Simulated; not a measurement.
Functionals compared on the (110) surface of ceria in its 1x1 cell (cut with top plane Ce + 2 O, bottom plane Ce + 2 O), outermost plane spacing 1.93 Å in the ideal cut, in the program (plane waves, PAW). The structure was relaxed with PBE; the other rows are single points on it, each with its references at the same level. Cutoff 420 eV (500 eV for r2SCAN). Ionisation potential less electron affinity is the bulk band gap; PBE's edges come from a band calculation, the others move with the bulk's levels on the slab's mesh. HSE06 used the coarser mesh 4x3x1.

Set-up: 21 atoms, Ce7O14, 11.6 Å thick at the start; mesh 7x5x1; 0.025 eV smearing; dipole correction on; all atoms relaxed; held to the start's symmetry, so lower structures may exist; no spin, no spin-orbit, no U. These notes are the PBE run's.

```tsv
functional	surface energy (J/m²)	ionisation potential (eV)	electron affinity (eV)	rough cost of the single point
PBE	1.00	5.41	3.52	–
LDA	1.35	5.76	3.90	roughly 3 core-minutes
PBEsol	1.16	5.46	3.58	about 2.9 core-minutes (a rough figure)
RPBE	0.80	5.27	3.37	about 2.7 core-minutes (a rough figure)
r2SCAN	1.23	5.65	3.50	very roughly 15 core-minutes
HSE06	___	___	___	about 40 core-minutes (a rough figure)
```

**Question.** Fill in the missing entries.

**Answer.** 
- HSE06, surface energy (J/m²): 1.18
- HSE06, ionisation potential (eV): 6.28
- HSE06, electron affinity (eV): 2.82

The program is an electronic-structure code.
